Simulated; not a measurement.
One base run on the (111) slab of BN (cut from a parent of space group no. 216; 24 atoms in the cell) and variants with one or two settings moved

```xyz
24
Lattice="5.1105 0.0000 0.0000 2.5553 4.4258 0.0000 0.0000 0.0000 15.7570" Properties=species:S:1:pos:R:3 pbc="T T T"
B      0.5986     0.3456     5.0000
B      4.4314     2.5585     5.0000
B      1.8762     2.5585     5.0000
B      3.1538     0.3456     5.0000
B      5.7091     3.2961     7.0935
B      1.8762     1.0832     7.0935
B      4.4314     1.0832     7.0935
B      3.1538     3.2961     7.0935
B      3.1538     1.8209     9.1869
B      6.9867     4.0338     9.1869
B      4.4314     4.0338     9.1869
B      5.7091     1.8209     9.1869
N      0.5986     0.3456     6.5701
N      4.4314     2.5585     6.5701
N      1.8762     2.5585     6.5701
N      3.1538     0.3456     6.5701
N      5.7091     3.2961     8.6636
N      1.8762     1.0832     8.6636
N      4.4314     1.0832     8.6636
N      3.1538     3.2961     8.6636
N      3.1538     1.8209    10.7570
N      6.9867     4.0338    10.7570
N      4.4314     4.0338    10.7570
N      5.7091     1.8209    10.7570
```

Base run A: PBE, PAW files run with an electronic-structure code, self-consistent single point.

Its settings: kpoints.mp_grid.grid = 4 4 1; hamiltonian.xc = pbe; hamiltonian.pseudopotentials = {kind: paw} (the program's default PAW files); scf.occupations.method = fermi_dirac; scf.occupations.width = 0.05 eV.

The starting cell comes from a database of computed structures (which also holds hypothetical and non-ambient phases and stackings), without a prior relaxation at this level. The slab is cut from that crystal, and its faces are unrelaxed. The cut leaves each outermost B and N atom with only one of its four bonds, unlike the usual (111) face, whose atoms keep three. Its lattice was rescaled in the plane by a random factor within 2.5 % of one. Spin polarisation is off, though cut faces can carry moments; the slab shows no gap. The two faces of this cut differ, and no dipole correction was used. In the base run, forces exceed 1 eV/Å.

ΔF is the free energy per atom less that of run A. A dash stands where there is no value to compare (another energy zero or no entropy term, no result, no spin, no clean gap, or a mesh too coarse for one). Total energies depend on the potentials, the functional and any Hubbard or dispersion term, so they are compared only between runs that share all of them.

Runs:
- B: hamiltonian.dispersion: default → d3bj [PBE-D3BJ]
- C: scf.convergence.dr2_threshold: default (1e-07 eV) → 1e-06 eV
- D: scf.occupations.width: 0.05 eV → 0.01 eV
- E: kpoints.mp_grid.grid: 4 4 1 → 12 12 1
- F: crystal.symmetry.detect: default → false
- G: scf.mixing.algorithm: default (the program chose MSR1) → anderson
- H: scf.mixing.algorithm: default (the program chose MSR1) → broyden; scf.mixing.beta: default → 0.2
- I: scf.mixing.preconditioner: default (the program chose LDOS) → kerker; scf.mixing.q_tf: default → 1.5

```tsv
run	ΔF (meV/atom)	largest force (eV/Å)	k-points
A	0.00	1.444	4
B	–	1.379	4
C	0.00	1.443	4
D	2.5	1.466	4
E	-1.89	1.359	19
F	0.00	1.444	10
G	0.00	1.444	4
H	0.00	1.444	4
I	0.00	1.444	4
```

Run E against A: The free energy falls by 1.9 meV/atom and the largest force goes from 1.444 to 1.359 eV/Å.

Run D against A: The free energy goes up by 2.5 meV/atom and the largest force goes from 1.444 to 1.466 eV/Å. Both runs use the 4 4 1 mesh, which is too coarse for this gapless slab (see run E), so the size of this smearing effect holds for that mesh only.

Run B against A: The largest force goes from 1.444 to 1.379 eV/Å.

Keys are those of the program.
